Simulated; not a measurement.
Take SrTiO3 in the cubic perovskite structure (space group Pm-3m, No. 221; a = 3.936 Å) as the base. Axes: x, y, z lie along the cube axes.

All numbers come from PBE (plane waves to 420 eV, PAW, scalar-relativistic without spin-orbit coupling).

Strains are applied to the cell and any free atomic positions relax; under biaxial strain the out-of-plane vector relaxes too.

One change was made to it. Results:

| quantity | base | after |
|---|---|---|
| shortest interatomic distance | 196.8 pm | 198.7 pm |
| band gap | 1.84 eV | 1.68 eV |
| energy relative to the base (free energy F) | 0 meV/atom | +10 meV/atom |

Question: Which change produced these results?
A. biaxial strain +2.50 %, plane normal [111], relaxed out of plane
B. biaxial strain +0.50 %, plane normal [111], relaxed out of plane
C. biaxial strain +2.00 %, plane normal [111], relaxed out of plane

Answer: C, biaxial strain +2.00 %, plane normal [111], relaxed out of plane. For comparison, the band gap in the other runs: biaxial strain +0.50 %, plane normal [111], relaxed out of plane gives 1.80 eV; biaxial strain +2.50 %, plane normal [111], relaxed out of plane gives 1.64 eV.

No phonon test of stability was made. The final runs are not spin-polarised. Many cubic perovskites are stable only at high temperature; tilts and polar distortions were not tested.

The program is a code for electronic structure.
